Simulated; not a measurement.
A self-consistent single point of FeSb (P6_3/mmc, 4 atoms in the cell) with the unnamed code

Method of the run: LDA (PW92), PAW files made with PBE (plane waves; the unnamed code).

Input as run:

Unnamed-code input:
```yaml
crystal:
  lattice:
    - [4.014810, 0.000000, 0.000000]
    - [-2.007405, 3.476927, 0.000000]
    - [0.000000, 0.000000, 5.019760]
  atoms:
    - { symbol: Fe, position: [0.000000, 0.000000, 0.000000], spin: 4.0 }
    - { symbol: Fe, position: [0.000000, 0.000000, 0.500000], spin: 4.0 }
    - { symbol: Sb, position: [0.666667, 0.333333, 0.250000] }
    - { symbol: Sb, position: [0.333333, 0.666667, 0.750000] }
kpoints:
  mp_grid: { grid: [6, 6, 4] }
hamiltonian:
  xc: lda
  pseudopotentials: { paw: { folder: ./paw }, kind: paw }
magnetization:
  spin_polarized: true
scf:
  occupations: { method: gaussian, width: 0.136 eV }
output:
  forces: true
  eigenvalues: true
  stress: true
```

Output (repeated stretches shortened):

```
WARN the atoms were moved onto the symmetric positions of the space group found under crystal.symmetry.tolerance 1.0e-5 (fractional …
WARN basis.ecutwfc = 420 eV, the default
WARN dft: RAYON_NUM_THREADS=1 ignored (pool sized by the plan → 1); use --threads N
Pseudopotentials: kind: paw
Pseudopotential: Fe, paw, valence charge 16
Pseudopotential: Sb, paw, valence charge 15
Crystal: 4 atoms, lattice volume = 70.072 Å³
Basis set: ecut = 420 eV, 1397 PW (Γ)
Bands: 42, of which v1, the nominal top of the filled ones, is band 31 counted from 1 (30 counted from 0)
Symmetry: 24 space group operations
Space group: P63/mmc (ITA 194), of the structure as read, at distance tolerance 4.1e-5 Å
Magnetic group: BNS 194.263 (UNI 1493), of the structure as read, at distance tolerance 4.1e-5 Å
k-points: 21 of 144
PAW frozen core: Fe, regenerated for the run's functional, and the local potential with it
PAW frozen core: Sb, regenerated for the run's functional, and the local potential with it
Initial density: superposition of atomic densities (chi_scale 0.1, normalization cell)
Starting moments: Σ|m| = 8 μB on 2 of 4 sites
Initial wavefunctions: pseudopotential atomic-orbital guess
Eigensolver: davidson
Functional: x = slater, c = lda
iter 1 solved again at ethr=2.12e-3 eV; its pass at ethr=3.10e-3 eV (dr2=1.31e0 eV) is discarded
SCF iter   1: F=—  HF=-21511.084642 eV  |F-HF|=—  |Δ(HF+E_count)|=         —  Δρ=1.35e-1 (↑1.35e-1 ↓1.18e-1)  dr2=1.33e0  dr2_m=1.01e1  M=3.375 μB ∫|m|=3.930 μB  β_m=0.30  ethr=2.12e-3  ⟨swp⟩=1.1  Hψ=9557  notcnv=0
Mixer restart at iter 1: flushing history
all-band conjugate gradients solve this SCF's bands
preconditioner: auto → Kerker (q_TF=auto, 2.673 Å⁻¹)
spin=Collinear: Kerker preconditioning applied to the charge; magnetization (m = ρ↑ − ρ↓) channel mixes plain (no charge-response kernel on spin).
SCF iter   2: F=—  HF=-21510.831780 eV  |F-HF|=—  |Δ(HF+E_count)|=   2.53e-1  Δρ=9.88e-2 (↑8.93e-2 ↓9.88e-2)  dr2=1.37e0  dr2_m=5.54e0  M=3.199 μB ∫|m|=3.758 μB  β_m=0.65  ethr=2.12e-3  ⟨swp⟩=2.0  Hψ=2188  notcnv=0  defer=1
SCF iter   3: F=—  HF=-21512.514392 eV  |F-HF|=—  |Δ(HF+E_count)|=    1.68e0  Δρ=5.01e-2 (↑5.01e-2 ↓1.40e-2)  dr2=9.60e-1  dr2_m=4.29e-1  M=2.418 μB ∫|m|=2.853 μB  β_m=0.58  ethr=2.12e-3  ⟨swp⟩=3.1  Hψ=3913  notcnv=0  defer=116
SCF iter   4: F=—  HF=-21511.840537 eV  |F-HF|=—  |Δ(HF+E_count)|=   6.74e-1  Δρ=9.31e-3 (↑7.04e-3 ↓9.31e-3)  dr2=3.50e-1  dr2_m=5.33e-3  M=2.325 μB ∫|m|=2.769 μB  β_m=0.66  ethr=1.55e-3  ⟨swp⟩=2.4  Hψ=3655  notcnv=0  defer=167
SCF iter   5: F=—  HF=-21511.734010 eV  |F-HF|=—  |Δ(HF+E_count)|=   1.07e-1  Δρ=1.01e-2 (↑3.17e-3 ↓1.01e-2)  dr2=7.67e-2  dr2_m=1.13e-2  M=2.329 μB ∫|m|=2.733 μB  β_m=0.83  ethr=5.65e-4  ⟨swp⟩=2.0  Hψ=2414  notcnv=0  defer=167
SCF iter   6: F=—  HF=-21511.794219 eV  |F-HF|=—  |Δ(HF+E_count)|=   6.02e-2  Δρ=1.05e-2 (↑1.95e-3 ↓1.05e-2)  dr2=6.23e-2  dr2_m=1.97e-2  M=2.502 μB ∫|m|=2.901 μB  β_m=0.92  ethr=1.24e-4  ⟨swp⟩=2.0  Hψ=2268  notcnv=0  defer=163
SCF iter   7: F=—  HF=-21511.806283 eV  |F-HF|=—  |Δ(HF+E_count)|=   1.21e-2  Δρ=3.38e-3 (↑3.38e-3 ↓6.36e-4)  dr2=1.22e-2  dr2_m=1.47e-3  M=2.688 μB ∫|m|=3.102 μB  β_m=0.96  ethr=1.00e-4  ⟨swp⟩=2.0  Hψ=2669  notcnv=0  defer=170
SCF iter   8: F=—  HF=-21511.804428 eV  |F-HF|=—  |Δ(HF+E_count)|=   1.85e-3  Δρ=9.63e-4 (↑9.63e-4 ↓2.42e-4)  dr2=1.18e-3  dr2_m=1.04e-4  M=2.702 μB ∫|m|=3.118 μB  β_m=0.96  ethr=1.96e-5  ⟨swp⟩=1.4  Hψ=2006  notcnv=0  defer=170
SCF iter   9: F=—  HF=-21511.804221 eV  |F-HF|=—  |Δ(HF+E_count)|=   2.07e-4  Δρ=1.09e-4 (↑5.41e-5 ↓1.09e-4)  dr2=2.36e-5  dr2_m=6.19e-7  M=2.709 μB ∫|m|=3.125 μB  β_m=0.98  ethr=1.90e-6  ⟨swp⟩=1.6  Hψ=1872  notcnv=0  defer=170
SCF iter  10: F=—  HF=-21511.804219 eV  |F-HF|=—  |Δ(HF+E_count)|=   2.27e-6  Δρ=2.61e-5 (↑2.61e-5 ↓2.14e-5)  dr2=1.84e-6  dr2_m=6.47e-9  M=2.709 μB ∫|m|=3.125 μB  β_m=0.99  ethr=3.81e-8  ⟨swp⟩=2.0  Hψ=2252  notcnv=0  defer=170
SCF iter  11: F=—  HF=-21511.804219 eV  |F-HF|=—  |Δ(HF+E_count)|=   1.29e-7  Δρ=9.90e-6 (↑9.90e-6 ↓8.61e-6)  dr2=2.47e-7  dr2_m=1.35e-9  M=2.709 μB ∫|m|=3.125 μB  β_m=0.99  ethr=2.97e-9  ⟨swp⟩=1.6  Hψ=1842  notcnv=0  defer=170
SCF iter  12: F=—  HF=-21511.804219 eV  |F-HF|=—  |Δ(HF+E_count)|=   2.91e-8  Δρ=5.88e-6 (↑1.35e-6 ↓5.88e-6)  dr2=2.09e-8  dr2_m=7.66e-9  M=2.709 μB ∫|m|=3.125 μB  β_m=0.95  ethr=3.98e-10  ⟨swp⟩=2.0  Hψ=2224  notcnv=0  defer=170
SCF iter  13: F=-21511.804219 eV  HF=-21511.804219 eV  |F-HF|=1.83e-8  |Δ(HF+E_count)|=   1.17e-9  Δρ=3.46e-6 (↑1.66e-6 ↓3.46e-6)  dr2=1.92e-8  dr2_m=6.00e-10  M=2.709 μB ∫|m|=3.125 μB  ethr=3.38e-11  ⟨swp⟩=8.1  Hψ=6874  notcnv=0
SCF 1 converged in 13 iterations: F = -21511.804219 eV  dr2 = 1.92e-8
SCF converged after 13 iterations
Magnetization: 2.7089 μB (32.3544 up, 29.6456 down)
Absolute magnetization: 3.1260 μB (∫|ρ↑−ρ↓|, with the PAW one-centre terms)
Spin contamination: 0.0733 ħ² per cell (⟨S²⟩ above its minimum at these occupations)
Per-site moments (μB) at R_I (Å): [(1.4190921220705277, 1.0353255000000001), (1.4190921220705262, 1.0353255000000001), (-0.04846127407666936, 1.0872934663756382), (-0.04846127407666939, 1.0872934663756382)]
Free energy (F): -21511.804219 eV
Harris-Foulkes:  -21511.804219 eV  (|F-HF|=1.83e-8)
Internal energy: -21511.757778 eV  (E = F + TS)
E sigma→0 (E₀):  -21511.780998 eV
Entropy (-TS):   -0.046441 eV (-11.610 meV/atom)
Fermi energy:    14.810114 eV
--- Per-component energies (eV) ---
  E_band       = -717.702834
  E_kinetic    = 998.682534
  E_local      = -7915.272313  (includes V_loc(G=0)·N_el)
  E_nonlocal   = 1382.839527
  E_hartree    = 3334.055799
  E_xc         = -417.980670
  E_vxc        = -467.983708  (∫ρ·V_xc dr)
  E_paw        = -11441.276454  (= ΣΔE_a)
  E_vpaw       = -1384.066674  (= ΣTr[D̂ρ^β])
  E_aug_tail   = -0.001740  (compensation charges beyond the density's cutoff)
  E_ewald      = -7454.725154
  E_core_change = 1.920694  (= ΣΔE_core)
  E_smearing   = -0.046441  (= −TS)
  E_closure    = 0.000000  (closes the sum)
  Σ components = -21511.804219   (vs F -21511.804219, Δ=0.00e0)
--- Forces (eV/Å), atoms counted from 1 ---
  atom   1  Fe    -0.00000000    -0.00000000     0.00000000
   [... zero for the other atoms too ...]
  max |Σ_I F_I| component: 4.63e-18 eV/Å
--- Stress (GPa, compression-positive) ---
       -8.556229       0.000000       0.000000
       -0.000000      -8.556229      -0.000000
        0.000000      -0.000000      -9.254910
  P = ⅓ Tr σ = -8.7891 GPa (-87.891 kbar)
  The stress holds the Pulay correction. Without it, at fixed plane waves, as pw.x and ABINIT print it: P = -8.8486 GPa
--- Band table (eV; the first three rows and the last of 42) ---
  k-point 0 ↑: bands = ["-71.7679", "-71.7396", "-38.5458", "-38.3049", "-38.1459", "-38.1459", "-38.1201", "-38.1201", "-14.0154", "-14.0154", "-13.9943", "-13.9736", "-13.9509", "-13.9509", "-13.9319", "-13.9319", "-13.9293", "-13.9293", "2.2242", [...]
  k-point 1 ↑: bands = ["-71.7638", "-71.7437", "-38.5108", "-38.3405", "-38.1421", "-38.1421", "-38.1238", "-38.1238", "-14.0090", "-14.0090", "-13.9909", "-13.9763", "-13.9671", "-13.9671", "-13.9267", "-13.9267", "-13.9249", "-13.9249", "2.5915", [...]
  k-point 2 ↑: bands = ["-71.7538", "-71.7538", "-38.4260", "-38.4260", "-38.1330", "-38.1330", "-38.1330", "-38.1330", "-13.9911", "-13.9911", "-13.9911", "-13.9911", "-13.9832", "-13.9832", "-13.9228", "-13.9228", "-13.9228", "-13.9228", "3.6710", [...]
  k-point 20 ↓: bands = ["-70.2029", "-70.2029", "-36.7905", "-36.7905", "-36.6977", "-36.6977", "-36.6972", "-36.6972", "-14.0155", "-14.0155", "-13.9997", "-13.9997", "-13.9747", "-13.9747", "-13.9406", "-13.9406", "-13.9395", "-13.9395", [...]
```

The run converged in 13 iterations.

The starting cell comes from a database of computed structures (which also holds hypothetical and non-ambient phases and stackings), without a prior relaxation at this level. Spin-orbit coupling is off. The magnetic order is the one reached from the typed start; others were not searched systematically. With a pressure of about -9 GPa the cell is away from its equilibrium volume at this level. The unnamed code's pressure includes its estimate of the finite-basis (Pulay) stress.
